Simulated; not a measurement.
A structure of theta TaN (1 0 0) on beta Ga2O3 (1 0 0) (film strained to the substrate, started from cuts of the bulks and a machine-learned relaxation) off equilibrium:

```xyz
56
Lattice="5.8773 0.0000 0.0877 0.0000 3.0834 -0.0238 1.5154 1.0073 36.3660" Properties=species:S:1:pos:R:3 pbc="T T T"
Ga     5.2284     3.0870    10.5145
Ga     3.8123     1.5214     2.2037
Ga     2.1852     1.5488    11.2737
Ga     0.8782     3.0584     1.5502
O      0.9659     3.0923    11.3455
O      2.1628     1.5137     1.2923
O      3.6046     3.0858    11.4912
O      5.4912     1.5161     1.3459
O      3.8108     3.0704     3.2540
O      5.1835     1.5382     9.4949
Ga     0.8730     1.5340     4.5005
Ga     2.2683     3.0755     8.2601
Ga     3.7110     3.0793     5.2339
Ga     5.2888     1.5305     7.5337
O      2.5036     1.5394     5.3621
O      0.6458     3.0709     7.3661
O      5.1024     1.5290     5.4845
O      3.9019     3.0794     7.3223
O      2.3106     1.5413     9.3257
O      0.8501     3.0678     3.4550
Ga     1.9003     3.2718    22.4440
Ga     0.7657     1.5588    14.2952
Ga     4.8356     1.5277    23.6581
Ga     3.7964     3.0927    13.5101
O      3.2084     3.4991    23.7557
O      5.0100     1.5513    13.5217
O      6.4128     3.3942    23.8028
O      2.3872     1.5559    13.3508
O      0.7839     3.1095    15.3559
O      2.0084     1.7225    21.4906
Ga     3.6647     1.5747    16.5247
Ga     5.0668     3.1293    20.5029
Ga     0.5932     3.1275    17.2806
Ga     2.2287     1.6380    19.5127
O      5.2679     1.5852    17.4829
O      3.4377     3.1770    19.6126
O      2.0418     1.5944    17.5449
O      0.7898     3.1530    19.4051
O      5.0081     1.5977    21.6275
O      3.6392     3.1089    15.5026
Ta     6.1117     0.3772    25.8781
Ta     3.1807     0.4172    25.8638
N      4.5364     3.5107    27.4385
N      1.5870     3.5172    27.4150
Ta     5.9320     1.9791    28.3167
Ta     2.9901     1.9856    28.2969
N      4.3964     2.0060    29.9319
N      1.4611     2.0098    29.8934
Ta     5.8205     3.5578    30.7448
Ta     2.8839     3.5653    30.7376
N      4.3651     3.6020    32.2612
N      1.2844     3.6059    32.2201
Ta     7.2569     2.0954    33.7714
Ta     4.1602     2.0948    33.7045
N      5.6823     2.1812    34.7719
N      2.7606     0.5553    34.3286
```

These are PBE (plane waves to 420 eV, PAW) values and carry that method's errors. Spin–orbit coupling is left out; the runs are not spin-polarised. Its k-point mesh 5×8×1, Fermi–Dirac width 0.05 eV.

Question: What forces act on the atoms (eV/Å, in the order given), and what is the pressure?

Answer: 
```csv
atom,Fx,Fy,Fz
Ga1,-0.022,0.007,-0.134
Ga2,0.012,-0.018,-0.336
Ga3,0.012,-0.003,0.054
Ga4,0.051,-0.024,-0.500
O5,0.006,0.001,0.108
O6,-0.162,-0.018,0.170
O7,-0.036,0.012,0.076
O8,0.197,-0.012,0.146
O9,0.045,-0.003,0.333
O10,-0.048,-0.003,0.098
Ga11,0.005,-0.006,-0.365
Ga12,0.050,0.000,0.030
Ga13,0.044,-0.021,-0.224
Ga14,-0.033,0.018,-0.217
O15,0.007,-0.007,0.186
O16,0.010,0.001,-0.019
O17,-0.020,0.008,0.236
O18,0.002,-0.006,-0.032
O19,0.041,0.002,0.033
O20,-0.038,-0.003,0.429
Ga21,0.171,0.031,0.514
Ga22,-0.001,0.011,0.332
Ga23,-0.153,0.632,0.055
Ga24,-0.063,0.021,0.151
O25,0.692,-0.341,-0.471
O26,-0.020,0.006,-0.171
O27,-0.799,-0.278,-0.506
O28,0.015,0.002,-0.202
O29,0.061,0.005,-0.294
O30,-0.133,0.050,-0.146
Ga31,-0.045,0.013,0.227
Ga32,-0.154,0.023,-0.016
Ga33,0.011,0.016,0.431
Ga34,-0.034,0.001,0.276
O35,-0.059,0.017,-0.077
O36,0.048,0.013,-0.263
O37,0.017,0.003,-0.149
O38,-0.084,0.044,-0.259
O39,0.026,0.168,0.731
O40,-0.069,0.008,-0.254
Ta41,0.513,-0.246,-0.857
Ta42,-1.002,-0.047,-1.288
N43,0.029,0.012,0.659
N44,0.073,-0.051,0.568
Ta45,0.277,0.020,-0.630
Ta46,-0.024,0.042,-0.522
N47,0.065,0.000,0.164
N48,0.067,-0.030,0.153
Ta49,0.013,0.101,1.957
Ta50,-0.121,0.069,2.127
N51,0.019,-0.003,-0.038
N52,0.280,-0.051,-0.064
Ta53,0.725,-0.057,-1.715
Ta54,-0.577,-0.076,-1.505
N55,0.089,-0.038,0.501
N56,0.023,-0.015,0.509
```

Pressure: -0.49 GPa.
